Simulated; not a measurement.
Phonon-limited resistivity of PdIn (Pm-3m) against temperature in μΩ·cm, the program with PBEsol, DFPT electron-phonon coupling, linearised Boltzmann equation, harmonic crystal at a fixed cell.

```csv
T,ρ
50 K,1.48
77 K,2.8
100 K,4.0
150 K,?
200 K,?
250 K,10.8
273 K,11.8
300 K,13.0
```

**Question.** Some entries are withheld; supply them.

**Answer.** 
- 150 K, ρ: 6.3
- 200 K, ρ: 8.6

A metal at this level (no band gap). Only scattering by harmonic phonons is included (no impurities, grain boundaries, electron-electron scattering or thermal expansion). Spin-orbit coupling is left out. The run warned that the eigensolver left some states short of its tolerance. Halving the electron mesh (28x28x28) moves the resistivity by up to 6 %. Smearing 0.20 eV; phonons on a 4x4x4 q mesh, which this run doesn't test and which matters most at low temperature.

Computed structure with no diffraction record at hand here (it may be known, metastable or hypothetical): PdIn (Pm-3m).
